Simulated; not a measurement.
System: Cs2O2 (Immm, No. 71, 4 atoms in the cell; start mp-7896). Method: PBEsol (PAW).

Settings: plane-wave cutoff 500 eV, 12×12×12 k mesh, Fermi–Dirac smearing 0.05 eV, scalar-relativistic PAW data made under PBE.

Cell (relaxed at this level):

Space group Immm (No. 71); a = 4.273 Å, b = 6.359 Å, c = 7.440 Å, α = 90.00°, β = 90.00°, γ = 90.00°

```csv
atom,site,symmetry,x,y,z
Cs,4i,mm2,0.0000,0.0000,0.2548
O,4g,m2m,0.0000,0.3834,0.0000
```
(The calculation used a cell of 4 atoms; values per cell refer to that cell.)

**Question.** Give the computed band gap.

**Answer.** 
- band gap: 1.72 eV (on the SCF k mesh)

Note: the relaxation could not lower the start's symmetry, so the cell can be a saddle point above a distorted one.

Spin–orbit coupling is not included.

Computed values are for the static lattice.

Cost on a shared machine: very roughly 2.4 core-minutes.

A start named mp-… is a Materials Project structure, which need not be a measured phase.
